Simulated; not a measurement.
Consider the following.

```
CELL_PARAMETERS angstrom
      0.02001     2.82880     2.82880
      2.82880     0.02001     2.82880
      2.82880     2.82880     0.02001
ATOMIC_POSITIONS crystal
  Ga 0.00050 0.00050 0.00050
  As 0.24950 0.24950 0.24950
```

All values below come from PBE with spin-orbit coupling, rigid bands (plane waves, PAW). Condition of this run: biaxial stress in (111) of 1.2 GPa (compression positive) (the target of the relaxation). How the cell was made: cell and atoms relaxed with PBEsol, then loaded as said.

Question: What conductivity effective mass do dilute electrons have at 300 K?

Answer: 0.040 mₑ.

Question: Predict the conductivity mass of dilute holes at 300 K from the conductivity along a cubic axis (n e² τ/σ_xx).

Answer: 0.35 mₑ. The mass depends on direction under this stress: holes are heavier along [111] than across it.

Question: And the band gap?

Answer: 0.44 eV at this level; semilocal functionals usually fall short of the measured gap.

Rigid bands, one relaxation time for all states, no polarons. Geometry: cell and atoms relaxed with PBEsol.
